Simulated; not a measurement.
# Response to strain and stress in Fe

The reference is Fe in the hcp (Mg type) structure (space group P6_3/mmc, No. 194; a = 2.4296 Å, c = 3.8438 Å; not spin-polarised; relaxed with 0.1 eV smearing). Axes: x lies along a and z along c of the hexagonal cell.

Atoms relax in every strained cell; under biaxial strain the out-of-plane vector relaxes, under stress the whole cell.

Level of theory: PBEsol, PAW, 420 eV (scalar-relativistic without spin-orbit coupling).

Only one of these changes the space group of the base. Which?
A) biaxial strain +3.74 %, plane normal [001]
B) biaxial strain +3.56 %, plane normal [001]
C) 5 GPa uniaxial compression along x
D) isotropic strain +5.75 %

C, 5 GPa uniaxial compression along x. Computed: isotropic strain +5.75 %: P6_3/mmc (No. 194); biaxial strain +3.74 %, plane normal [001]: P6_3/mmc (No. 194); biaxial strain +3.56 %, plane normal [001]: P6_3/mmc (No. 194); 5 GPa uniaxial compression along x: Cmcm (No. 63)

Only the symmetry that the load breaks is released, and stability is untested. So far from ambient conditions the real material may have changed phase. The seeded moments were lost for the base. Run without spin polarisation: Fe. This is not the ambient-pressure structure of Fe.
